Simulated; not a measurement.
Start from AlAs in the zinc blende structure (space group F-43m, No. 216; a = 5.678 Å).

The change: cell and atoms relaxed at a pressure of 3 GPa.

Levels (PAW): r2SCAN (500 eV, no SOC); HSE06+SOC (420 eV, noncollinear with spin-orbit coupling).

The geometry is relaxed with r2SCAN.

* **r2SCAN valence-band top at Γ**: 0.00, 0.00, 0.00 eV
* **r2SCAN band gap**: 1.76 eV

With HSE06+SOC at the same geometry, the valence-band top at Γ (three highest Kramers pairs, from the VBM) becomes 0.00, 0.00, -0.32 eV (r2SCAN: 0.00, 0.00, 0.00 eV); the band gap grows by 0.166 eV to 1.92 eV. The threefold valence maximum splits by Δso ≈ 0.32 eV.

Single points use the geometry relaxed with r2SCAN. Their cutoffs differ, which shifts pressures a little. HSE06 was sampled on its mesh, a few special points and the semilocal edge points, so its gap is an upper bound. The spin-orbit shifts are approximate. Load acts through the strain it causes; cell and atoms are relaxed under it. No phonon test of stability was made. Tetrahedral semiconductors of this kind turn to denser phases somewhere between about 1 and 50 GPa; those were not computed, so compressed cells here can lie past the real transition.
